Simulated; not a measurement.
Input:

```yaml
crystal:
  lattice:
    - [0.00000, 3.35273, 3.28568]
    - [3.35273, 0.00000, 3.28568]
    - [3.35273, 3.35273, 0.00000]
  atoms:
    - { symbol: K, position: [0.00000, 0.00000, 0.00000] }
    - { symbol: Br, position: [0.50000, 0.50000, 0.50000] }
```

No spin polarisation.

Level of theory: PBE, no SOC. Settings: 9×9×9 k-points, 0.05 eV Fermi–Dirac smearing.

Problem. What is the computed valence-band top at Γ (three highest levels, from the VBM)?

Solution. 0.00, -0.01, -0.01 eV.

Problem. What is the computed pressure (mean of the normal stresses, compression positive)?

Solution. 0.30 GPa.

The levels and masses belong to the bands next to the band gap. The cells carry an imposed strain or load. Stability against distortions was not tested. The cell was made from KBr in the rock salt structure (space group Fm-3m, No. 225) by this change: uniaxial strain ε_zz = −2.00 %.
